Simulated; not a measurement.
fcc Al: the defect V_Al+Sc_Al

Method: PBE, PAW (plane waves to 420 eV). Details: 108-site cell; 4×4×4 shifted k-points; start: the Al site; Al 2.86 Å away; energies good to tenths of an eV; the relaxation kept the symmetry of the starting site; relaxed from one start, so a lower configuration may exist.

Neighbours after relaxation, in Å: of the emptied site: Al 2.71, Al 2.71, Sc 2.72, Al 2.79, Al 2.82, Al 2.82, Al 2.82, Al 2.82 (the shell may go on); of the Sc atom: Al 2.86, Al 2.86, Al 2.86, Al 2.86, Al 2.89, Al 2.89, Al 2.93, Al 2.93 (the shell may go on).

Formation energies E_f are those of the neutral cell. Chemical conditions: impurity bounded by its compound with the host (Δμ(Al) = 0.00 eV, Δμ(Sc) = -1.81 eV, bounded by Al3Sc (Pm-3m); only phases computed here count, gases as isolated molecules at 0 K). Reference phases: Al: fcc Al, Sc: hcp Sc.

```tsv
charge	moment (μB)	point group	largest move off a lattice site (Å)	E_f, impurity bounded by its compound with the host (eV)
0	not spin-polarised	C2v	0.15	1.41
```

Point groups are those of the whole cell at tolerances of 0.03 and 0.1 Å ("near" where only the looser one holds); none is given for unsettled states.

All states together cost very roughly 50 core-minutes.
